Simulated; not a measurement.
Al vacancy + O vacancy in corundum: one set of geometries, relaxed with PBE, evaluated (PAW, plane waves to 420 eV, 500 eV under r2SCAN) with PBE, r2SCAN.

Set-up: 120-site cell; 2×2×2 Γ-centred k-points; start: the Al site; O 1.87 Å away; charged states image-corrected; finite-size errors of tenths of an eV; relaxed from one start, so a lower configuration may exist; flagged in the runs: a host whose relaxation on this sampling wasn't shown to rest.

```tsv
quantity	PBE	r2SCAN
host gap (eV)	5.85	6.73
ε(+1/0) above the VBM (eV)	0.35	0.49
largest moment on one atom at charge +1 (μB)	0.30	0.36
neutral formation energy against fcc Al, O2 molecule in a box (eV)	11.76	13.07
largest moment on one atom at charge 0 (μB)	0.20	0.24
```

PBE narrows the gap by 0.88 eV against r2SCAN, and puts the (+1/0) level 0.14 eV closer to the valence-band maximum.

The program is a quantum-chemistry and plane-wave code.
